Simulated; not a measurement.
Rock-salt KH was calculated with G0W0@PBEsol (hard PAW, contour deformation).

The cell has the measured lattice parameters. Conventional cell: a = 5.7000 Å, b = 5.7000 Å, c = 5.7000 Å, α = 90.00°, β = 90.00°, γ = 90.00°.

The quasiparticle gap at Γ at a fixed k mesh 4×4×4:

```
response cutoff           value (eV)
------------------------  ----------
150 eV, 355 empty bands       12.545
200 eV, 546 empty bands       12.524
250 eV, 763 empty bands       12.514
300 eV, 1004 empty bands      12.507
```

Question: Taking the value to converge with the response cutoff E as E^(−3/2), extrapolate from the last two rows.

Answer: With y = y∞ + c/w and weights w = 3953 and 5196 for the last two rows, y∞ = (w2 y2 − w1 y1)/(w2 − w1) = (5196 × 12.507 − 3953 × 12.514)/1243 = 12.485 eV, which lies 0.022 beyond the last row. Successive pairs of rows give 12.485, 12.489, 12.485. The limit also hangs on the law assumed, so its last digits aren't firm.

The empty bands grow along with the cutoff, so this is the limit in both together. The k mesh is not extrapolated.

At the last cutoff the smallest gap on this mesh is 5.71 eV, direct, with both edges at L.

The program is a first-principles code.
